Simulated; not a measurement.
Results of G0W0@PBEsol (plane waves, hard PAW, contour deformation, complete-basis limit) for Na₃HSe (model structure, started from the Li3OCl type, Pm-3m, No. 221, 5 atoms in the cell).

Run with largest k mesh 6×6×6 (not extrapolated in the mesh).

Cell (relaxed with PBEsol):

```cif
data_HNa3Se
_chemical_formula_sum 'Na3 H1 Se1'
_space_group_name_H-M_alt 'Pm-3m'
_space_group_IT_number 221
_space_group_name_Hall '-P 4 2 3'
_cell_length_a 5.39826
_cell_length_b 5.39826
_cell_length_c 5.39826
_cell_angle_alpha 90.000
_cell_angle_beta 90.000
_cell_angle_gamma 90.000
loop_
_atom_site_label
_atom_site_type_symbol
_atom_site_symmetry_multiplicity
_atom_site_Wyckoff_symbol
_atom_site_fract_x
_atom_site_fract_y
_atom_site_fract_z
_atom_site_occupancy
Na1 Na 3 c 0.00000 0.50000 0.50000 1
H1 H 1 a 0.00000 0.00000 0.00000 1
Se1 Se 1 b 0.50000 0.50000 0.50000 1
```

Question: Predict the band gap.

Answer: 
- band gap = 3.12 eV (indirect)

Note: the relaxation could raise the start's symmetry but not lower it, so the cell can be a saddle point; the gap holds a correction of +0.11 eV to the complete basis.

Spin–orbit coupling is not included.

The computed numbers hold no vibrational or temperature effects.

It cost about 110 core-minutes (a rough figure) of CPU time.

A model structure was made by putting elements into a prototype or built by hand; it is no filed structure, need not be a known phase, and can be a saddle point held by its symmetry.
